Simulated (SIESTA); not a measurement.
# Convergence study of the k-point mesh at a smearing width of 0.02 eV for CuZn (P4mm, 2 atoms in the cell)

```xyz
2
Lattice="2.9411 0.0000 0.0000 0.0000 2.9411 0.0000 0.0000 0.0000 2.9411" Properties=species:S:1:pos:R:3 pbc="T T T"
Zn     1.4706     1.4706     1.5206
Cu     0.0000     0.0000     0.0000
```

Level of theory: SIESTA with GGA PBE, numerical atomic orbitals DZP, PseudoDojo PBE standard norm-conserving potentials (rewritten from UPF to PSML).

Base settings: XC.functional = GGA; XC.authors = PBE; potentials = PseudoDojo PBE standard; PAO.BasisSize = DZP; PAO.EnergyShift = 0.005 Ry; MeshCutoff = 400 Ry; kgrid.MonkhorstPack = 5 5 5; OccupationFunction = MP; OccupationMPOrder = 0; ElectronicTemperature = 0.1 eV.

In this ladder: ElectronicTemperature = 0.02 eV.

Only quantities that move along the ladder and can be compared are tabulated.

Core times come from one kind of shared machine, to one figure; runs under 30 s give none.

The starting cell has typed, rounded lattice constants, without a prior relaxation at this level. Its lattice was rescaled by up to half a per cent. One atom was moved a little off its site on purpose. Spin polarisation is off. Values carry the incompleteness of an atom-centred basis. Without a gap this mesh is coarse (it stands for a supercell whose shortest vector is 15 Å).

Steps (kgrid.MonkhorstPack): 4 4 4; 5 5 5; 6 6 6; 7 7 7; 8 8 8; 10 10 10; 12 12 12; 15 15 15; 18 18 18; 22 22 22.

Question: What is the coarsest kgrid.MonkhorstPack that holds the free energy within 2 meV/atom of the last step, with all finer ones?

Answer: 12 12 12, at about 0.2 of the last step's time; the step before is off by 2.9 meV/atom.

Question: What is the coarsest kgrid.MonkhorstPack that holds the pressure within 0.2 GPa of the last step, with all finer ones?

Answer: 10 10 10, at about 0.2 of the last step's time; the step before is off by 0.35 GPa.

Question: What is the coarsest kgrid.MonkhorstPack that holds the forces within 0.01 eV/Å of the last step, with all finer ones?

Answer: 7 7 7; the step before is off by 0.016 eV/Å.

```tsv
kgrid.MonkhorstPack	free energy less the last step's (meV/atom)	pressure (GPa)	largest difference of a force vector from the last step's (eV/Å)	core time / last (rough)
4 4 4	-30.82	-0.57	0.013	–
5 5 5	-0.23	1.02	0.000	–
6 6 6	44.68	0.92	0.016	0.1
7 7 7	-9.59	0.11	0.003	–
8 8 8	-3.95	0.54	0.003	0.2
10 10 10	2.91	0.27	0.005	0.2
12 12 12	1.63	0.33	0.006	0.2
15 15 15	-0.62	0.22	0.004	0.6
18 18 18	-0.26	0.25	0.002	0.8
22 22 22	0.00	0.19	0.000	1
```
